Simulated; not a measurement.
# NiAs-type CoSb

Computed with PBE0 (PAW).

Run with plane-wave cutoff 460 eV, 9×9×6 k mesh (along the axes of the cell as run), Fermi–Dirac smearing 0.05 eV, no spin polarisation, scalar-relativistic PAW data made under PBE.

Cell (relaxed at this level):

```cif
data_Co2Sb2
_chemical_formula_sum 'Co2 Sb2'
_space_group_name_H-M_alt 'P63/mmc'
_space_group_IT_number 194
_space_group_name_Hall '-P 6c 2c'
_cell_length_a 3.80780
_cell_length_b 3.80780
_cell_length_c 5.15055
_cell_angle_alpha 90.000
_cell_angle_beta 90.000
_cell_angle_gamma 120.000
loop_
_atom_site_label
_atom_site_type_symbol
_atom_site_symmetry_multiplicity
_atom_site_Wyckoff_symbol
_atom_site_fract_x
_atom_site_fract_y
_atom_site_fract_z
_atom_site_occupancy
Co1 Co 2 a 0.00000 0.00000 0.00000 1
Sb1 Sb 2 c 0.33333 0.66667 0.25000 1
```

```yaml
equilibrium_lattice_constant_a: 3.808 Å
c axis length: 5.151 Å
```

Note: the run has no spin polarisation, so it can have missed a magnetic state.

Spin–orbit coupling is not included.

The computed numbers hold no vibrational or temperature effects.
